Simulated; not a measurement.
System: HfO2 (model structure, started from the 3R-MoS2 type, R3m, No. 160, 3 atoms in the cell). Method: PBE0 form with 10 % exact exchange (plane waves, PAW).

Numerical settings: plane-wave cutoff 460 eV, 10×10×10 k mesh, Fermi–Dirac smearing 0.01 eV, scalar-relativistic PAW data made under PBE.

Cell (relaxed with PBE-D3(BJ)):

```
HfO2
1.0
    1.55529     0.89794     4.82079
   -1.55529     0.89794     4.82079
    0.00000    -1.79589     4.82079
Hf O
1 2
Direct
  0.99979   0.99979   0.99979
  0.74706   0.74706   0.74706
  0.58645   0.58645   0.58645
```

### Question
Estimate the band gap, smallest direct gap on the k points sampled and Γ–Γ gap that the calculation returns.

### Answer

- band gap: 2.28 eV
- smallest direct gap on the k points sampled: 2.97 eV
- Γ–Γ gap: 3.56 eV

Note: the relaxation could raise the start's symmetry but not lower it, so the cell can be a saddle point; cell and atoms aren't relaxed at this level (largest force component 0.27 eV/Å, pressure 0.7 GPa).

Spin–orbit coupling is not included.

The computed numbers hold no vibrational or temperature effects.

It cost very roughly 14 core-minutes of CPU time.

A model structure was made by putting elements into a prototype or built by hand; it is no filed structure, need not be a known phase, and can be a saddle point held by its symmetry.

The program is a first-principles code.
